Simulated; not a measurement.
# CaSe: response to strain

Consider CaSe in the rock salt structure (space group Fm-3m, No. 225; a = 5.869 Å). Axes: x, y, z lie along the cube axes.

Strains are applied to the cell and any free atomic positions relax; under biaxial strain the out-of-plane vector relaxes too.

The values are results of PBEsol (PAW, no spin-orbit coupling), not measurements.

Notes on the quantities. pressure: mean of the normal stresses, compression positive; energy relative to the base: free energy F.

| case | band gap | pressure | electron mass | energy relative to the base |
|---|---|---|---|---|
| base | 1.88 eV | 0.00 GPa | 1.4 mₑ along k, 0.27 mₑ across (at X) | 0 meV/atom |
| biaxial strain −2.50 %, plane normal [111], relaxed out of plane | 1.69 eV | 1.74 GPa | 1.4 mₑ along k, 0.26 mₑ across (at X) | +10 meV/atom |
| biaxial strain −1.67 %, plane normal [111], relaxed out of plane | 1.76 eV | 1.13 GPa | 1.4 mₑ along k, 0.26 mₑ across (at X) | +4.4 meV/atom |
| biaxial strain −1.25 %, plane normal [111], relaxed out of plane | 1.79 eV | 0.83 GPa | 1.4 mₑ along k, 0.27 mₑ across (at X) | +2.4 meV/atom |
| biaxial strain −0.83 %, plane normal [111], relaxed out of plane | 1.82 eV | 0.55 GPa | 1.4 mₑ along k, 0.27 mₑ across (at X) | +1.1 meV/atom |
| biaxial strain +0.42 %, plane normal [111], relaxed out of plane | 1.86 eV | -0.27 GPa | 1.4 mₑ along k, 0.27 mₑ across (at X) | +0.3 meV/atom |
| biaxial strain +1.25 %, plane normal [111], relaxed out of plane | 1.83 eV | -0.77 GPa | 1.4 mₑ along k, 0.28 mₑ across (at X) | +2.3 meV/atom |
| biaxial strain +1.67 %, plane normal [111], relaxed out of plane | 1.82 eV | -1.02 GPa | 1.4 mₑ along k, 0.28 mₑ across (at X) | +4.1 meV/atom |
| biaxial strain +2.08 %, plane normal [111], relaxed out of plane | 1.81 eV | -1.25 GPa | 1.4 mₑ along k, 0.28 mₑ across (at X) | +6.3 meV/atom |
| biaxial strain +2.50 %, plane normal [111], relaxed out of plane | 1.79 eV | -1.49 GPa | 1.4 mₑ along k, 0.28 mₑ across (at X) | +9.1 meV/atom |

Effective masses come from finite differences of ±0.01 Å⁻¹. Along k means along the line from Γ to the band edge. Stability against distortions was not tested.
